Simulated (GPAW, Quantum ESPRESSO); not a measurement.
A Quantum ESPRESSO input for a self-consistent single point of CsPbBr3 (P1, 5 atoms in the cell) (DFT, PBE, plane waves, PseudoDojo standard norm-conserving (PBE) pseudopotentials):

```fortran
&CONTROL
 calculation = 'scf',
 prefix = 'run',
 outdir = './work',
 pseudo_dir = './',
 tprnfor = .true.,
 tstress = .true.,
/
&SYSTEM
 ibrav = 0,
 nat = 5,
 ntyp = 3,
 ecutwfc = 65,
 occupations = 'smearing',
 smearing = 'fd',
 degauss = 0.000734986,
/
&ELECTRONS
 conv_thr = 1.0d-10,
 mixing_beta = 0.7,
/
ATOMIC_SPECIES
Cs   132.9055  Cs.upf
Pb   207.2000  Pb.upf
Br    79.9040  Br.upf
CELL_PARAMETERS {angstrom}
   5.870000000     0.000000000     0.000000000
   0.000000000     5.870000000     0.000000000
   0.000000000     0.000000000     5.870000000
ATOMIC_POSITIONS {angstrom}
Cs    0.033946210   -0.038659820   -0.066806470
Pb    2.929288490    2.900813120    2.932458290
Br    2.897960300   -0.013800370    2.945284240
Br   -0.020991120    2.962113530    2.925126660
Br    2.964796120    2.994527670    0.068937280
K_POINTS {automatic}
3 3 3  0 0 0
```

Problem. Give the GPAW input for the same structure, mesh, smearing and functional.

Solution. One input that does it (others would too):

```python
from ase import Atoms
from ase.units import GPa
from gpaw import GPAW

atoms = Atoms(['Cs', 'Pb', 'Br', 'Br', 'Br'],
              cell=[[5.870000, 0.000000, 0.000000],
                    [0.000000, 5.870000, 0.000000],
                    [0.000000, 0.000000, 5.870000]],
              scaled_positions=[[0.005783, -0.006586, -0.011381],
                                [0.499027, 0.494176, 0.499567],
                                [0.493690, -0.002351, 0.501752],
                                [-0.003576, 0.504619, 0.498318],
                                [0.505076, 0.510141, 0.011744]],
              pbc=True)

calc = GPAW(mode={'name': 'pw', 'ecut': 550},
            xc='PBE',
            kpts=(3, 3, 3),
            occupations={'name': 'fermi-dirac', 'width': 0.01},
            nbands=-6,
            convergence={'density': 1e-05, 'energy': 1e-05, 'bands': -4},
            symmetry={'symmorphic': False, 'tolerance': 0.0005},
            maxiter=150)

atoms.calc = calc

energy = atoms.get_potential_energy()
print('Energy (eV):', round(energy, 6))
forces = atoms.get_forces()
print('Forces (eV/Ang):')
print(forces.round(5))
stress = atoms.get_stress()
print('Stress (GPa, Voigt):', (stress / GPa).round(4))
```

Basis settings and potentials, where a program has them, do not carry over. This input uses DFT PBE, plane waves, GPAW PAW datasets PBE (gpaw-data 1.0.1).

The starting cell has typed, rounded lattice constants, without a prior relaxation at this level. For this run, on top of that: atoms moved at random.
